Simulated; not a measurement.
# How far PBE and r2SCAN part for Ge2Sb2Te5, pressure 15 GPa

Consider Ge2Sb2Te5 (space group P-3m1, No. 164; a = 4.2933 Å, c = 17.6342 Å).

(Cell as relaxed with PBE.)

Levels (PAW): PBE (420 eV, no spin-orbit coupling); r2SCAN (500 eV, without spin-orbit coupling).

Each level relaxes its own structure.

| base | PBE | r2SCAN |
|---|---|---|
| volume per atom | 31.28 Å³ | 30.86 Å³ |
| lattice parameter a | 429.3 pm | 426.6 pm |
| band gap | 0.53 eV | 0.52 eV |

Modification: cell and atoms relaxed at a pressure of 15 GPa.

```
quantity                  PBE    r2SCAN
-------------------  --------  --------
band gap                 zero      zero
c/a ratio               4.094     4.057
lattice parameter a  396.1 pm  396.7 pm
```

PBE's c/a ratio lies 0.0378 above r2SCAN's; PBE's lattice parameter a lies 0.6 pm below r2SCAN's (0.2 %); the two agree on the band gap. Neither level is exact; r2SCAN is the comparison here, not a measurement.

The mesh was chosen for an insulator and is coarse for the gapless case. With Sb and Te present, leaving out spin-orbit coupling can change the band edges. Load acts through the strain it causes; cell and atoms are relaxed under it. Whether these cells are dynamically stable was not tested. Competing high-pressure phases were not computed. All final runs are without spin polarisation. A zero or small gap of Ge2Sb2Te5 under pressure 15 GPa can be the functional's error rather than a property of the material.
